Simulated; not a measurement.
**SnS2 under a change: biaxial strain −2.00 %, plane normal [001], relaxed out of plane**

Start from SnS₂ in the CdI2 type structure (space group P-3m1, No. 164; a = 3.661 Å, c = 5.964 Å; layered, stacked along the Cartesian z axis). Axes: x lies along a and z along c of the hexagonal cell.

It is then changed as follows: biaxial strain −2.00 %, plane normal [001], relaxed out of plane (Cartesian); in-plane vectors clamped, the third vector and the atoms free.

Level of theory: r2SCAN+rVV10, spin-orbit coupling left out. Settings: 10×10×6 k-points, 0.05 eV Fermi–Dirac smearing.

The space group remains P-3m1 (No. 164) and the shortest interatomic distance decreases by 0.0199 Å, from 2.571 Å to 2.552 Å. The band gap goes up by 0.04 eV, from 1.76 eV to 1.80 eV and the gap character changes from indirect, Γ → L–M (33 % along) to indirect, k = (0, 0.100, 0.167) in the run's primitive reciprocal basis → L–M (33 % along). The width of the top valence band rises by 0.08 eV (1.31 eV → 1.39 eV) and the out-of-plane strain comes out as +1.54 %. The ratio −ε⊥/ε∥ is 0.77 and the mean in-plane stress (compression positive) comes out as +3.5 GPa.

Final structure (turned so that z lies along the plane normal):

```yaml
crystal:
  lattice:
    - [3.58766, 0.00000, 0.00000]
    - [1.79383, 3.10700, 0.00000]
    - [0.00000, 0.00000, 6.05604]
  atoms:
    - { symbol: Sn, position: [0.00000, 0.00000, 0.00000] }
    - { symbol: S, position: [0.33333, 0.33333, 0.24602] }
    - { symbol: S, position: [0.66667, 0.66667, 0.75398] }
```

Cost of the whole job for the changed cell (relaxation, final SCF and bands): roughly 110 core-seconds.

No phonon test of stability was made.
